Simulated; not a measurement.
**A computed series for CdTe: response to strain**

The parent structure is CdTe (space group P3_121, No. 152; a cell from a computed database, its experimental status unchecked).

```
CdTe
1.0
    4.52382     0.00000     0.00000
   -2.26191     3.91774     0.00000
    0.00000     0.00000    10.26154
Cd Te
3 3
Direct
  0.00000   0.49465   0.66667
  0.50535   0.50535   0.00000
  0.49465   0.00000   0.33333
  0.00000   0.49729   0.16667
  0.50271   0.50271   0.50000
  0.49729   0.00000   0.83333
```

Cartesian axes are those of the cell as printed.

Strains are applied to the cell and any free atomic positions relax; under biaxial strain the out-of-plane vector relaxes too.

Method: PBEsol, PAW, cutoff 420 eV, scalar-relativistic without spin-orbit coupling.

Before the change:

The band gap is 0.10 eV.

Question: The aim is a band gap between 0.27 eV and 0.33 eV. Which of these changes reaches it?
A. tensor shear ε_yz = +2.40 %
B. biaxial strain −2.73 %, plane normal [001], relaxed out of plane
C. isotropic strain +4.96 %

Answer: B, biaxial strain −2.73 %, plane normal [001], relaxed out of plane. It gives 0.30 eV; tensor shear ε_yz = +2.40 % gives 0.11 eV; isotropic strain +4.96 % gives zero. Changes not listed may reach it too

The mesh was chosen for an insulator and is coarse for the gapless case. Spin-orbit coupling, missing from the scalar runs, can matter with Te. No phonon test of stability was made. The final runs are not spin-polarised. This is not the structure that CdTe has at room temperature and ambient pressure. The zero or small gap of CdTe can change with the level of theory.
